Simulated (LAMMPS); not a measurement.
Melts of Ag (fcc) with 50 % of Ag sites Pd cooled to 300 K at several rates.

Method: classical MD, pair style eam, the elements' _u3.eam files (universal-3 set of Foiles, Baskes and Daw) (LAMMPS).

```
cooling rate (K/s)  energy above the crystal         state                  density  coordination number of Ag by Pd       rough cost
------------------  ------------------------  ------------  -----------------------  -------------------------------  ---------------
1e+12                          0.016 eV/atom  crystallised  11.1 g/cm³ (one sample)         6.47 (counted to 3.42 Å)  50 core-minutes
1e+13                          0.068 eV/atom         glass  10.9 g/cm³ (one sample)         6.98 (counted to 3.66 Å)   8 core-minutes
1e+14                                      -         glass  10.9 g/cm³ (one sample)         6.86 (counted to 3.62 Å)   3 core-minutes
```

Costs are rough and include melting and analysis.

Caution (row 1e+12): the cell keeps the atom count and shape of the starting crystal, which eases freezing.
